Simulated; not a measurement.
**What biaxial strain +0.83 %, plane normal [111], relaxed out of plane does to CaO**

Consider CaO in the rock salt structure (space group Fm-3m, No. 225; a = 4.831 Å). Axes: x, y, z lie along the cube axes.

It is then changed as follows: biaxial strain +0.83 %, plane normal [111], relaxed out of plane (Cartesian); in-plane vectors clamped, the third vector and the atoms free.

Method: PBE (PAW, scalar-relativistic without spin-orbit coupling). k-mesh 12×12×12 (Γ-centred); smearing 0.05 eV (Fermi–Dirac).

The volume per atom increases by 0.17 Å³ to 14.26 Å³ and the space group changes from Fm-3m (No. 225) to R-3m (No. 166). The shortest interatomic distance increases by 0.010 Å, from 2.415 Å to 2.425 Å and the energy rises by 1.4 meV/atom. The pressure (mean of the normal stresses, compression positive) goes from zero to -1.25 GPa and the band gap drops by 0.03 eV (3.66 eV → 3.63 eV). The gap character amounts to indirect, Γ → F and the smallest direct gap decreases by 0.017 eV to 4.02 eV. The electron mass goes from 1.4 mₑ along k, 0.44 mₑ across (at X) to 1.4 mₑ along k, 0.45 mₑ across (at X) and the valence-band top at Γ (three highest levels, from the VBM) becomes 0.00, -0.04, -0.04 eV (base: 0.00, 0.00, 0.00 eV). The valley order (the lowest conduction-band minima on the path, energy above the VBM, named in the base's zone) becomes X along [001] 3.63 eV; Γ 4.48 eV (base: X along ⟨100⟩ 3.66 eV; Γ 4.61 eV) and the out-of-plane strain is -0.44 %. The ratio −ε⊥/ε∥ comes out as 0.53.

Final structure (turned so that z lies along the plane normal):

```
CaO
1.0
    3.44424     0.00000     0.00000
    1.72212     2.98280     0.00000
    1.72212    -0.99427     2.77680
Ca O
1 1
Direct
  0.00000   0.00000   0.00000
  0.00000   0.50000   0.50000
```

Cost of the whole job for the changed cell (relaxation, final SCF and bands): about 21 core-seconds (a rough figure).

Masses are band curvatures over ±0.01 Å⁻¹ around the edge. Along k means along the line from Γ to the band edge. Whether these cells are dynamically stable was not tested. k-point labels follow each cell's own Brillouin zone.
